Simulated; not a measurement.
Phonon-limited resistivity of ScRu₃C (Pm-3m) against temperature in μΩ·cm, PBEsol, DFPT electron-phonon coupling, linearised Boltzmann equation run with an electronic-structure code, harmonic crystal at a fixed cell.

```csv
T,ρ
50 K,0.41
77 K,1.74
100 K,3.3
150 K,6.9
200 K,___
250 K,14.1
273 K,15.7
300 K,17.7
350 K,___
400 K,___
500 K,32
600 K,38
800 K,51
```

Question: Fill in the missing entries.

Answer: 
- 200 K, ρ: 10.5
- 350 K, ρ: 21
- 400 K, ρ: 25

A metal at this level (no band gap). Only scattering by harmonic phonons is included (no impurities, grain boundaries, electron-electron scattering or thermal expansion). Spin-orbit coupling is left out. Halving the electron mesh (20x20x20) moves the resistivity by up to 7 %. Smearing 0.20 eV; phonons on a 4x4x4 q mesh, which this run doesn't test and which matters most at low temperature.

Computed structure, not matched to a measured one here, so possibly hypothetical: ScRu3C (Pm-3m).
